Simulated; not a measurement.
## TlBr under a change: biaxial strain −2.00 %, plane normal [001], relaxed out of plane

The reference is TlBr in the CsCl type structure (space group Pm-3m, No. 221; a = 3.915 Å). Axes: x, y, z lie along the cube axes.

Perturbation: biaxial strain −2.00 %, plane normal [001], relaxed out of plane (Cartesian); in-plane vectors clamped, the third vector and the atoms free.

The values are results of Kohn–Sham DFT with the PBEsol functional, run with PAW and 420 eV plane waves, spin-orbit coupling left out, not measurements. Settings: 9×9×9 k-points, 0.05 eV Fermi–Dirac smearing.

The volume per atom falls by 0.66 Å³ (29.99 Å³ → 29.33 Å³) and the space group becomes P4/mmm (No. 123) (base: Pm-3m (No. 221)). The energy increases by 3.5 meV/atom and the pressure (mean of the normal stresses, compression positive) goes from zero to 0.63 GPa. The band gap shrinks by 0.23 eV, from 1.59 eV to 1.36 eV and the gap character is indirect, Z → X. The smallest direct gap falls by 0.11 eV to 1.48 eV and the hole mass goes from 0.20 mₑ along k, 0.43 mₑ across (at X) to 0.18 mₑ along k, 0.43 mₑ across (at Z). The valley order (the lowest conduction-band minima on the path, energy above the VBM, named in the base's zone) becomes X along [010] 1.36 eV; R along [111] 1.55 eV; X along [001] 1.61 eV (base: X along ⟨100⟩ 1.59 eV; R along ⟨111⟩ 1.81 eV) and the out-of-plane strain is +1.82 %. The ratio −ε⊥/ε∥ amounts to 0.91 and the mean in-plane stress (compression positive) amounts to +0.9 GPa.

Final structure (turned so that z lies along the plane normal):

```
CELL_PARAMETERS angstrom
      3.83624     0.00000     0.00000
      0.00000     3.83624     0.00000
      0.00000     0.00000     3.98581
ATOMIC_POSITIONS crystal
  Tl 0.00000 0.00000 0.00000
  Br 0.50000 0.50000 0.50000
```

With Tl present, leaving out spin-orbit coupling can change the band edges. Masses are band curvatures over ±0.01 Å⁻¹ around the edge. Along k means along the line from Γ to the band edge. Stability against distortions was not tested. Labels are those of the standard path for the cell's own space group.
